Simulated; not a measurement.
**Response to strain in Se**

Take Se (space group P3_121, No. 152; a = 4.5294 Å, c = 5.0424 Å; made of chains) as the base. Axes: x lies along a and z along c of the hexagonal cell.

Strains are applied to the cell and any free atomic positions relax; under biaxial strain the out-of-plane vector relaxes too; under stress the whole cell relaxes.

Calculations: PBE (PAW; 420 eV plane waves; no spin-orbit coupling), earlier PAW set.

```json
[
 {"variant": "base", "shortest interatomic distance": "2.400 Å", "smallest direct gap": "1.23 eV", "band gap": "1.04 eV"},
 {"variant": "biaxial strain +1.55 %, plane normal [001], relaxed out of plane", "shortest interatomic distance": "2.396 Å", "smallest direct gap": "1.32 eV", "band gap": "1.12 eV"},
 {"variant": "isotropic strain −3.31 %", "shortest interatomic distance": "2.403 Å", "smallest direct gap": "1.40 eV", "band gap": "0.90 eV"},
 {"variant": "uniaxial strain ε_yy = +1.56 %", "shortest interatomic distance": "2.397 Å", "smallest direct gap": "1.27 eV", "band gap": "1.06 eV"},
 {"variant": "uniaxial stress, 0.5 GPa compression along z", "shortest interatomic distance": "2.396 Å", "smallest direct gap": "(withheld)", "band gap": "(withheld)"}
]
```

Task: What belongs in the blanks?

Result: 
- uniaxial stress, 0.5 GPa compression along z, smallest direct gap: 1.35 eV
- uniaxial stress, 0.5 GPa compression along z, band gap: 1.13 eV

Gaps are read on the SCF mesh and a high-symmetry path. Beyond what the load breaks, stability against distortions was not tested. No dispersion term is included, though the crystal is made of layers, chains or molecules, so its spacings can come out too wide.
